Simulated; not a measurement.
# Cd(Se,Te): Cd4SeTe3

A 32-atom cell of Cd(Se,Te) started in the zinc blende structure, site fractions Se 0.250, Te 0.750, short-range order -0.06 among the nearest mixed sites (0 is random, a negative value favours unlike neighbours), space group P1 at the end.

The mixing enthalpy is taken against the end members in the zinc blende type (which need not be the stable form of CdSe), relaxed in the same cell and mesh.

Level of theory: PBE (plane waves to 420 eV, PAW). No spin–orbit coupling; with elements this heavy it can move edges by tenths of an eV. Its k-point mesh 3×3×3, Fermi–Dirac width 0.01 eV.

```
Item                                                                                                    Value
----------------------------------------------------------  -------------------------------------------------
volume per atom                                                                                      34.49 Å³
Cd–Te bonds                                                      2.857 Å on average, from 2.839 to 2.878 (48)
Cd–Se bonds                                                      2.713 Å on average, from 2.695 to 2.727 (16)
mixing enthalpy per site of the mixed sublattice                                                       15 meV
departure of the mean lattice parameter from Vegard's line  under 0.15 %, inside the noise of the relaxations
PBE gap over the mesh and listed points off it                                                        0.46 eV
gap bowing from this cell (PBE)                                                                        0.5 eV
```

```yaml
crystal:
  lattice:
    - [-6.50560, 6.51023, 6.51189]
    - [6.50591, -6.51221, 6.51418]
    - [6.50663, 6.51324, -6.51387]
  atoms:
    - { symbol: Cd, position: [0.98798, 0.25009, 0.73888] }
    - { symbol: Cd, position: [0.99911, 0.48364, 0.49714] }
    - { symbol: Cd, position: [0.00229, 0.76163, 0.26353] }
    - { symbol: Cd, position: [0.24942, 0.00084, 0.73877] }
    - { symbol: Cd, position: [0.99911, 0.99795, 0.99518] }
    - { symbol: Cd, position: [0.23840, 0.23974, 0.50284] }
    - { symbol: Cd, position: [0.24908, 0.50079, 0.24990] }
    - { symbol: Cd, position: [0.50196, 0.74812, 0.74999] }
    - { symbol: Cd, position: [0.25182, 0.75286, 0.00246] }
    - { symbol: Cd, position: [0.49641, 0.01133, 0.51031] }
    - { symbol: Cd, position: [0.49963, 0.24818, 0.24759] }
    - { symbol: Cd, position: [0.74907, 0.48913, 0.74983] }
    - { symbol: Cd, position: [0.51399, 0.51505, 0.01405] }
    - { symbol: Cd, position: [0.74979, 0.74869, 0.48913] }
    - { symbol: Cd, position: [0.76041, 0.00068, 0.26117] }
    - { symbol: Cd, position: [0.75196, 0.25090, 0.98849] }
    - { symbol: Te, position: [0.24836, 0.49768, 0.99604] }
    - { symbol: Te, position: [0.24773, 0.74803, 0.74601] }
    - { symbol: Se, position: [0.24811, 0.00197, 0.49979] }
    - { symbol: Te, position: [0.50179, 0.25202, 0.99640] }
    - { symbol: Te, position: [0.24827, 0.24834, 0.25392] }
    - { symbol: Te, position: [0.49804, 0.49451, 0.75000] }
    - { symbol: Te, position: [0.50195, 0.75562, 0.50005] }
    - { symbol: Te, position: [0.75156, 0.00227, 0.00391] }
    - { symbol: Te, position: [0.50540, 0.00166, 0.25717] }
    - { symbol: Se, position: [0.74773, 0.24764, 0.74569] }
    - { symbol: Te, position: [0.75218, 0.49877, 0.50039] }
    - { symbol: Te, position: [0.99790, 0.74788, 0.00354] }
    - { symbol: Se, position: [0.75619, 0.75603, 0.25403] }
    - { symbol: Te, position: [0.99846, 0.00200, 0.74338] }
    - { symbol: Se, position: [0.99817, 0.24420, 0.50026] }
    - { symbol: Te, position: [0.99772, 0.50176, 0.25018] }
```
